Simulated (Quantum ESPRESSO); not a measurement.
**Short convergence ladders for the (110) slab of CaCl2 (cut from a parent of space group no. 58; 6 atoms in the cell)**

```xyz
6
Lattice="4.1913 0.0000 0.0000 0.0000 9.0625 0.0000 0.0000 0.0000 17.5646" Properties=species:S:1:pos:R:3 pbc="T T T"
Ca     2.0957     2.5392     8.7823
Ca     0.0000     7.0704     8.7823
Cl     2.0957     5.2923     8.9760
Cl     2.0957     8.8486     8.5886
Cl     0.0000     2.3885    10.5646
Cl     0.0000     2.6899     7.0000
```

Base method: PBEsol, PseudoDojo standard norm-conserving (PBESOL) pseudopotentials (plane waves; Quantum ESPRESSO).

Base settings: ecutwfc = 70 Ry; occupations = smearing; smearing = fermi-dirac; degauss = 0.0036749 Ry; mixing_mode = local-TF; potentials = {Ca: Ca.upf, Cl: Cl.upf}; K_POINTS = automatic 3 2 1 0 0 0; conv_thr = 1e-11 Ry; mixing_beta = 0.3.

The count of work is k-points × plane waves × bands × iterations; it is no time. Core times come from one kind of shared machine, to one figure; runs under 30 s give none.

**The vacuum**

The mesh stays at the base's, so the ladder's end is converged at best in this setting alone.

Only quantities that move along the ladder and can be compared are tabulated; the gap is left out on so coarse a mesh.

| vacuum between outermost atoms (Å) | free energy less the last step's (meV/atom) | largest difference of a force vector from the last step's (eV/Å) | count of work / last | core time / last (rough) |
|---|---|---|---|---|
| 3.0 | 124.28 | 0.871 | 0.23 | 0.2 |
| 5.0 | 13.27 | 0.033 | 0.32 | 0.2 |
| 7.0 | 2.58 | 0.007 | 0.36 | 0.3 |
| 14.0 | 0.02 | 0.000 | 0.74 | 0.7 |
| 17.0 | 0.00 | 0.000 | 1.0 | 1 |

Smallest vacuum between outermost atoms (Å) that holds the free energy within 2 meV/atom of the last step, with all finer ones: 14.0; the step before is off by 2.6 meV/atom.

Smallest vacuum between outermost atoms (Å) that holds the forces within 0.02 eV/Å of the last step, with all finer ones: 7.0, at 0.36 of the last step's count of work and about 0.3 of the last step's time; the step before is off by 0.033 eV/Å.

**The k-point mesh**

Only quantities that move along the ladder and can be compared are tabulated.

| K_POINTS | free energy less the last step's (meV/atom) | largest difference of a force vector from the last step's (eV/Å) | count of work / last | core time / last (rough) |
|---|---|---|---|---|
| automatic 2 1 1 0 0 0 | 25.01 | 0.030 | 0.33 | 0.5 |
| automatic 3 2 1 0 0 0 | 0.87 | 0.001 | 0.67 | 0.9 |
| automatic 4 2 1 0 0 0 | 0.17 | 0.000 | 1.0 | 1 |
| automatic 5 3 1 0 0 0 | 0.00 | 0.000 | 1.0 | 1 |

Coarsest K_POINTS that holds the forces within 0.02 eV/Å of the last step, with all finer ones: automatic 3 2 1 0 0 0; the step before is off by 0.030 eV/Å.

Coarsest K_POINTS that holds the free energy within 5 meV/atom of the last step, with all finer ones: automatic 3 2 1 0 0 0; the step before is off by 25 meV/atom.

**The plane-wave cutoff**

The mesh stays at the base's, so the ladder's end is converged at best in this setting alone.

Only quantities that move along the ladder and can be compared are tabulated; the gap is left out on so coarse a mesh.

```tsv
ecutwfc	free energy less the last step's (meV/atom)	count of work / last	core time / last (rough)
35 Ry	264.09	0.23	0.2
49 Ry	19.30	0.43	0.4
70 Ry	0.07	0.76	0.9
84 Ry	0.00	1.0	1
```

Coarsest ecutwfc that holds the free energy within 0.5 meV/atom of the last step, with all finer ones: 70 Ry; the step before is off by 19 meV/atom.

On the base run: the starting cell comes from a database of computed structures (which also holds hypothetical and non-ambient phases and stackings), without a prior relaxation at this level. The slab is cut from that crystal, and its faces are unrelaxed. Its lattice was rescaled by up to half a per cent. Spin polarisation is off, though cut faces can carry moments; a gap of a slab can lie between surface states.
